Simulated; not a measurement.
Start from LaF$_{3}$ in an idealised high-symmetry cell, not the trigonal tysonite structure (P-3c1) of the real crystal (space group P6_3/mmc, No. 194; a = 4.1293 Å, c = 7.2869 Å). Axes: x lies along a and z along c of the hexagonal cell.

Modification: uniaxial stress, 8 GPa compression along z; all other stress components relax to zero.

Levels (PAW): PBEsol (420 eV, no spin-orbit coupling); PBEsol+SOC (420 eV, spin-orbit coupling included).

The geometry is relaxed with PBEsol.

PBEsol lowest conduction level above the VBM at special points: K 6.07 eV; H 6.07 eV; M 6.12 eV; L 6.15 eV
PBEsol smallest direct gap: 6.15 eV
PBEsol pressure: 2.67 GPa

Task: What does PBEsol+SOC give at this geometry for the lowest conduction level above the VBM at special points, smallest direct gap and pressure?

Result: The lowest conduction level above the VBM at special points becomes K 5.98 eV; H 5.98 eV; M 6.03 eV; L 6.06 eV (PBEsol: K 6.07 eV; H 6.07 eV; M 6.12 eV; L 6.15 eV); the smallest direct gap drops by 0.09 eV (6.15 eV → 6.06 eV); the pressure stays 2.67 GPa.

Single points use the geometry relaxed with PBEsol. The spin-orbit shifts are approximate. Load acts through the strain it causes; cell and atoms are relaxed under it. Stability under load was not tested beyond the relaxation.
